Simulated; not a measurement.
The reference is KNbO₃ in the cubic perovskite structure (space group Pm-3m, No. 221; a = 3.9865 Å).

Now apply this change: every Nb is replaced by Ta; the structure is relaxed again.

Levels (PAW): PBEsol (420 eV, no spin-orbit coupling); r2SCAN (500 eV, spin-orbit coupling left out); HSE06 (420 eV, no spin-orbit coupling).

At the geometry relaxed with PBEsol, these levels gave the following band gaps, in shuffled order: (a) 3.59 eV, (b) 2.64 eV, (c) 2.14 eV.

Match each gap to its level.

(a) HSE06; (b) r2SCAN; (c) PBEsol.

Single points use the geometry relaxed with PBEsol. HSE06 was sampled on its mesh, a few special points and the semilocal edge points, so its gap is an upper bound. Spin-orbit coupling, missing from the scalar runs, can matter with Ta. Stability against distortions was not tested. Many cubic perovskites are stable only at high temperature; tilts and polar distortions were not tested. This is not the structure that KNbO3 has at room temperature and ambient pressure.
